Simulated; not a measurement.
Structures of equal composition on the (110) surface of bcc Mo: a layer of Mn in place of the second plane; a layer of Mn in place of the third plane. The slabs share one bottom face, and each structure is named by its start. These are constructed structures in small cells; real faces may alloy, dewet or reconstruct in larger ones, and not all known structures of the face are among them. Slabs of about 11 Å, Fermi-Dirac smearing of 0.1 eV. Bottom of the slabs: a bare face, its two planes held. Relaxed from the named starts with such symmetry as they have, on meshes of like density; energies extrapolated to zero smearing; spin only where a row says so; no spin-orbit coupling, no U. Brackets mark spin-polarised runs, whose order is one that fits the cell.

The numbers are results of PBE (plane waves to 420 eV, PAW), not measurements.

### Question
Put the candidates in order of energy per 1x1 cell, lowest first, for PBE.

### Answer
a layer of Mn in place of the third plane (0.000 eV [spin, 1.8 μB a cell]), a layer of Mn in place of the second plane (0.020 eV [spin, 1.6 μB a cell])
